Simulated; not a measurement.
Start of a relaxation of rock-salt TiN (0 0 1) on zinc-blende GaAs (0 0 1) (film strained to the substrate, faces as cut), prepared with a machine-learned potential:

```
CELL_PARAMETERS angstrom
      4.06279     0.00000     0.00089
      0.00000     4.06279     0.00040
      0.68368     0.00297    30.25888
ATOMIC_POSITIONS crystal
  As 0.97213 0.49906 0.13820
  As 0.54130 0.99356 0.04279
  As 0.94561 0.49959 0.32653
  As 0.46115 0.99981 0.23212
  As 0.91339 0.50941 0.51908
  As 0.42970 0.99478 0.42208
  Ga 0.96956 0.99929 0.18410
  Ga 0.47229 0.49526 0.08905
  Ga 0.93744 0.99963 0.37530
  Ga 0.45334 0.49997 0.27937
  Ga 0.42149 0.48649 0.47103
  N  0.88867 0.17010 0.66790
  N  0.38869 0.66718 0.66742
  N  0.40062 0.16221 0.59677
  N  0.89959 0.67360 0.60307
  N  0.86389 0.16744 0.81529
  N  0.36336 0.66667 0.81527
  N  0.37646 0.16649 0.74171
  N  0.87589 0.66756 0.74364
  N  0.84209 0.17464 0.95795
  N  0.32952 0.66271 0.95866
  N  0.35101 0.16657 0.89011
  N  0.84849 0.66874 0.89068
  Ti 0.38878 0.16735 0.66737
  Ti 0.88817 0.66953 0.67064
  Ti 0.90135 0.16965 0.59255
  Ti 0.40181 0.66201 0.58994
  Ti 0.36374 0.16674 0.81572
  Ti 0.86324 0.66736 0.81630
  Ti 0.87635 0.16749 0.74201
  Ti 0.37618 0.66665 0.74194
  Ti 0.33675 0.16382 0.96675
  Ti 0.82890 0.67343 0.96395
  Ti 0.85088 0.16832 0.88865
  Ti 0.34937 0.66686 0.88878
```

Method: PBE (plane waves to 420 eV, PAW). Spin–orbit coupling is left out; the runs are not spin-polarised. Its k-point mesh 8×8×1, Fermi–Dirac width 0.05 eV.

Held fixed: cell quantities a, b, gamma; free forces relaxed under 0.04 eV/Å.

Q: What does it relax into, and how much energy is released?

A: The energy falls by 1.119 eV, and the end has space group Pm.

```
CELL_PARAMETERS angstrom
      4.06172     0.00000    -0.09340
      0.00000     4.06279     0.00002
     -0.01881     0.00013    30.51344
ATOMIC_POSITIONS crystal
  As 0.93574 0.61432 0.14062
  As 0.41682 0.11431 0.04687
  As 0.97027 0.61431 0.32885
  As 0.45305 0.11431 0.23477
  As 0.99150 0.61429 0.51841
  As 0.48984 0.11429 0.42301
  Ga 0.94439 0.11432 0.18751
  Ga 0.42710 0.61431 0.09272
  Ga 0.98151 0.11431 0.37583
  Ga 0.46157 0.61431 0.28166
  Ga 0.47533 0.61429 0.46990
  N  0.84700 0.11426 0.67239
  N  0.34631 0.61429 0.67060
  N  0.34211 0.11431 0.59869
  N  0.82971 0.61431 0.60269
  N  0.87344 0.11427 0.81437
  N  0.37339 0.61428 0.81345
  N  0.36032 0.11427 0.74280
  N  0.86059 0.61429 0.74413
  N  0.89907 0.11426 0.95502
  N  0.39950 0.61427 0.95800
  N  0.38646 0.11426 0.88550
  N  0.88664 0.61427 0.88671
  Ti 0.34754 0.11428 0.67111
  Ti 0.84497 0.61428 0.66999
  Ti 0.85618 0.11430 0.58079
  Ti 0.33076 0.61431 0.60208
  Ti 0.37319 0.11427 0.81348
  Ti 0.87422 0.61427 0.81687
  Ti 0.86075 0.11427 0.74376
  Ti 0.35946 0.61428 0.73988
  Ti 0.40078 0.11427 0.96459
  Ti 0.89868 0.61426 0.95383
  Ti 0.88640 0.11426 0.88588
  Ti 0.38662 0.61427 0.88599
```
